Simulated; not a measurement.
**GaSe: point defects**

The parent structure is a 16-atom supercell of GaSe in the beta-GaS type structure (space group P6_3/mmc, No. 194; a = 3.705 Å, c = 15.508 Å; layered, stacked along the Cartesian z axis) at its relaxed geometry.

One neutral defect a cell, atoms relaxed at fixed cell.

The values are results of DFT with PBEsol-D3(BJ), PAW potentials and a 420 eV plane-wave cutoff, no SOC, earlier PAW set, not measurements.

```tsv
case	largest displacement of a host atom from its site in the perfect cell	pressure
perfect supercell	–	0.0 GPa
O on a Se site	0.29 Å	(withheld)
Li interstitial (started 2.61 Å from the nearest host atom)	0.13 Å	(withheld)
Ga vacancy	(withheld)	-1.2 GPa
Se vacancy, symmetric start	0.53 Å	-1.2 GPa
```

Complete the table.


- O on a Se site, pressure: -2.1 GPa
- Li interstitial (started 2.61 Å from the nearest host atom), pressure: 0.9 GPa
- Ga vacancy, largest displacement of a host atom from its site in the perfect cell: 1.96 Å

The magnetic state is the one reached from the starting moments; the real material's order can differ, and small cells can't hold many antiferromagnetic ones. The cell is small, so the values are those of an ordered compound at a high defect concentration; dilute-limit values will differ. The mesh was chosen for an insulator and is coarse for the gapless case. Defects with a symmetric start kept the site's symmetry and may sit on a saddle; the others started slightly shaken. Starting moments died away, wholly or in part, for O on a Se site, Li interstitial (started 2.61 Å from the nearest host atom), Ga vacancy and Se vacancy; another magnetic solution may exist. The program warned that a D3 coordination switch lies within reach, so dispersion energies are less smooth here.
